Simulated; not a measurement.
**HgS: pressure 1.5 GPa**

Start from HgS in the zinc blende structure (space group F-43m, No. 216; a = 5.928 Å).

Perturbation: cell and atoms relaxed at a pressure of 1.5 GPa.

The values are results of plane-wave PAW DFT at the r2SCAN level (unnamed code 500 eV), spin-orbit coupling left out, not measurements. Γ-centred 10×10×10 mesh, Fermi–Dirac width 0.05 eV.

```json
[
 {"quantity": "density", "base": "7.42 g/cm³", "changed": "7.60 g/cm³", "shift": "+0.18 g/cm³"},
 {"quantity": "lattice parameter a", "base": "5.928 Å", "changed": "5.881 Å", "shift": "-0.047 Å"},
 {"quantity": "shortest interatomic distance", "base": "2.567 Å", "changed": "2.547 Å", "shift": "-0.0205 Å"},
 {"quantity": "enthalpy H = E + PV relative to the base's energy", "base": "–", "changed": "+0.24 eV/atom", "shift": "–"},
 {"quantity": "band gap", "base": "zero", "changed": "zero", "shift": "–"}
]
```

Final structure:

```
HgS
1.0
    0.00000     2.94049     2.94049
    2.94049     0.00000     2.94049
    2.94049     2.94049     0.00000
S Hg
1 1
Direct
  0.25000   0.25000   0.25000
  0.00000   0.00000   0.00000
```

Spin-orbit coupling, missing from the scalar runs, can matter with Hg. Load acts through the strain it causes; cell and atoms are relaxed under it. Stability against distortions was not tested. All final runs are without spin polarisation. A zero or small gap of HgS can be the functional's error rather than a property of the material.
